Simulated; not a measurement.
Start from V in the bcc (W type) structure (space group Im-3m, No. 229; a = 2.9988 Å; relaxed with 0.1 eV smearing). Axes: x, y, z lie along the cube axes.

The values are results of PBE/PAW, no SOC, earlier PAW set, not measurements.

Base values:

The pressure is 0.0 GPa.

One thing is altered: the symmetric strain tensor [-0.0063 -0.0024 0.0125; -0.0024 -0.0104 -0.0054; 0.0125 -0.0054 0.0171]; the atoms relax in the strained cell.

Task: Estimate the effect on the pressure and energy relative to the base.

Result: The pressure (mean of the normal stresses, compression positive) stays essentially unchanged (0.0 GPa against 0.1 GPa); the energy goes up by 3.2 meV/atom.

Stability against distortions was not tested. Starting moments died away, wholly or in part, for the base; another magnetic solution may exist. The final runs are not spin-polarised.
